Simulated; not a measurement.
Consider this model of amorphous Si88 on germanium (001). Atoms 1 to 72 are the crystal's; the lateral cell is the crystal's, and c was relaxed.

```
Ge9Si11
1.0
   12.21880     0.00000     0.00000
    0.00000    12.21880     0.00000
    0.00000     0.00000    23.90800
Ge Si
72 88
Direct
  0.16971   0.96783   0.00525
  0.13990   0.32906   0.00042
  0.18377   0.65749   0.02805
  0.51556   0.99398   0.00893
  0.48807   0.32935   0.01113
  0.51447   0.65903   0.01159
  0.83877   0.99004   0.00684
  0.81112   0.34116   0.00723
  0.85302   0.66849   0.01538
  0.00678   0.98988   0.06657
  0.98407   0.32345   0.06522
  0.01074   0.66325   0.07881
  0.34137   0.99217   0.06329
  0.31449   0.32531   0.06324
  0.35524   0.65913   0.07774
  0.67652   0.00326   0.07016
  0.65379   0.34183   0.07268
  0.67983   0.66954   0.07106
  0.00663   0.15972   0.12508
  0.00136   0.48733   0.12927
  0.00558   0.83273   0.13306
  0.33866   0.16019   0.12272
  0.33505   0.48657   0.12979
  0.34525   0.83308   0.12976
  0.67118   0.17077   0.12807
  0.66736   0.50460   0.13212
  0.67483   0.83567   0.12986
  0.17696   0.16098   0.18436
  0.16991   0.49123   0.18936
  0.17683   0.83183   0.18833
  0.50329   0.16357   0.18674
  0.50078   0.49200   0.19034
  0.50938   0.83290   0.19021
  0.84012   0.16328   0.18497
  0.83683   0.49351   0.18813
  0.83813   0.83059   0.19019
  0.17637   0.99892   0.24647
  0.17864   0.32277   0.24789
  0.17428   0.66333   0.24643
  0.50735   0.99940   0.24886
  0.50678   0.32663   0.24983
  0.50207   0.66119   0.24721
  0.83836   0.00052   0.24549
  0.83895   0.32722   0.24613
  0.84209   0.65963   0.24621
  0.00626   0.00171   0.30211
  0.00726   0.32115   0.30264
  0.00949   0.66311   0.30534
  0.34080   0.99442   0.30849
  0.34339   0.32785   0.31225
  0.33856   0.66178   0.30876
  0.67624   0.00646   0.30667
  0.67455   0.32987   0.30803
  0.67379   0.65740   0.30251
  0.99526   0.16008   0.36593
  0.01989   0.48713   0.35819
  0.01200   0.83744   0.35976
  0.33974   0.15660   0.37003
  0.33854   0.49908   0.37220
  0.34582   0.82671   0.36940
  0.67312   0.17031   0.37089
  0.67456   0.49744   0.36720
  0.68157   0.82880   0.35484
  0.16280   0.15504   0.42135
  0.16923   0.48377   0.43113
  0.17012   0.82042   0.42452
  0.50781   0.14981   0.43162
  0.50857   0.52015   0.43008
  0.52804   0.83314   0.41988
  0.83491   0.16236   0.43501
  0.85641   0.49365   0.41571
  0.84412   0.83233   0.41684
  0.35754   0.82284   0.90428
  0.85759   0.34265   0.48391
  0.43684   0.00157   0.65108
  0.12646   0.03930   0.91412
  0.68672   0.50207   0.90242
  0.11276   0.66264   0.56870
  0.72578   0.43843   0.53499
  0.01253   0.31971   0.54423
  0.15463   0.26564   0.70707
  0.25084   0.72842   0.63194
  0.71268   0.97428   0.85661
  0.29336   0.99456   0.86771
  0.77472   0.15303   0.70494
  0.59902   0.16084   0.74363
  0.49574   0.61522   0.79428
  0.52217   0.82456   0.95474
  0.01660   0.81983   0.69029
  0.88420   0.48266   0.72486
  0.82236   0.08739   0.91710
  0.09637   0.46894   0.59612
  0.30947   0.17580   0.74248
  0.70672   0.22686   0.93978
  0.11131   0.48547   0.83057
  0.37510   0.28223   0.81519
  0.16355   0.99014   0.47620
  0.43670   0.13099   0.87019
  0.13978   0.68163   0.71039
  0.51490   0.76803   0.56350
  0.29795   0.02981   0.54308
  0.47218   0.42441   0.76669
  0.17601   0.66200   0.80772
  0.52610   0.16565   0.95707
  0.30190   0.23156   0.55083
  0.74527   0.63312   0.52415
  0.07625   0.99163   0.56345
  0.07591   0.73596   0.88518
  0.16889   0.30448   0.48638
  0.98157   0.90281   0.88775
  0.19765   0.79352   0.95761
  0.05230   0.51957   0.68659
  0.85659   0.80990   0.74212
  0.81479   0.91351   0.57213
  0.45751   0.91993   0.74152
  0.58275   0.98847   0.47445
  0.48904   0.24206   0.52053
  0.50638   0.48743   0.61012
  0.97466   0.14707   0.59501
  0.53605   0.42497   0.51543
  0.69996   0.76256   0.59439
  0.33327   0.50617   0.91222
  0.91572   0.12250   0.76990
  0.23818   0.35987   0.86710
  0.89515   0.66321   0.46398
  0.51261   0.73778   0.71923
  0.10433   0.23776   0.90870
  0.46414   0.18763   0.67557
  0.48074   0.95851   0.55680
  0.01567   0.55248   0.90936
  0.76408   0.34751   0.70084
  0.74120   0.33522   0.86093
  0.64133   0.33455   0.77599
  0.68264   0.80667   0.89939
  0.55417   0.02996   0.80929
  0.84574   0.51155   0.95735
  0.09944   0.65611   0.47195
  0.16894   0.51107   0.96609
  0.70080   0.74150   0.69363
  0.60899   0.19228   0.59670
  0.91858   0.22847   0.85983
  0.40997   0.37732   0.67155
  0.99325   0.82619   0.59199
  0.04039   0.38426   0.75861
  0.78353   0.98212   0.47882
  0.28128   0.99093   0.76901
  0.79517   0.63384   0.76431
  0.66572   0.37738   0.62055
  0.34689   0.66002   0.85100
  0.78481   0.09474   0.60978
  0.25358   0.93129   0.62830
  0.23906   0.34671   0.62823
  0.66700   0.64731   0.83980
  0.03456   0.12622   0.69124
  0.13531   0.96790   0.70423
  0.56964   0.68183   0.47910
  0.84511   0.82483   0.95328
  0.43868   0.66734   0.63466
  0.87379   0.94804   0.80732
  0.51164   0.49200   0.95425
```

Method: PBE, scalar-relativistic without spin-orbit coupling (plane waves to 420 eV, PAW).

The film was packed at random, melted and quenched by ab initio MD while the crystal's atoms were held, annealed with the faces free, and all was then relaxed with DFT. The hot cell started wider than the set density and was brought back towards it in steps. It is a model cell: composition and starting density were chosen by hand. No dispersion term was used.

Neighbours within Ge-Ge 2.76 Å, Ge-Si 2.77 Å, Si-Si 2.68 Å count as bonded.

Question: Which bonds join crystal and film, and how many per nm² of interface (two interfaces a cell)?

Answer: Ge-Si: 36 (12.1 per nm²).

Question: Give the coordination and bond lengths of the film's atoms.

Answer: 
```yaml
Mean coordination of Si: 4.00 (1 with 3, 86 with 4, 1 with 5)
Mean Si-Si bond: 2.386 Å (spread 0.057 Å, 158 counted)
Bond angle at Si: mean 108.9°, spread 14.0°
```
